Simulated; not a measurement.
# CdIn2Te4, response to strain

Take CdIn$_{2}$Te$_{4}$ (space group I-4, No. 82; a = 6.234 Å, c = 12.420 Å) as the base.

Strains are applied to the cell and any free atomic positions relax.

Method: PBEsol, PAW, cutoff 420 eV, spin-orbit coupling left out.

Notes on the quantities. energy relative to the base: free energy F; pressure: mean of the normal stresses, compression positive.

```json
[
 {"case": "base", "energy relative to the base": "0 meV/atom", "pressure": "0.00 GPa", "width of the top valence band": "1.03 eV", "volume per atom": "34.47 Å³"},
 {"case": "isotropic strain +0.75 %", "energy relative to the base": "+1.4 meV/atom", "pressure": "-0.55 GPa", "width of the top valence band": "0.96 eV", "volume per atom": "35.26 Å³"},
 {"case": "isotropic strain +1.50 %", "energy relative to the base": "+5.2 meV/atom", "pressure": "-1.03 GPa", "width of the top valence band": "0.89 eV", "volume per atom": "36.05 Å³"},
 {"case": "isotropic strain +2.25 %", "energy relative to the base": "+11 meV/atom", "pressure": "-1.42 GPa", "width of the top valence band": "0.82 eV", "volume per atom": "36.85 Å³"},
 {"case": "isotropic strain +3.00 %", "energy relative to the base": "+19 meV/atom", "pressure": "-1.77 GPa", "width of the top valence band": "0.75 eV", "volume per atom": "37.67 Å³"}
]
```

With Te present, leaving out spin-orbit coupling can change the band edges. The levels and masses belong to the bands next to the band gap. Whether these cells are dynamically stable was not tested.
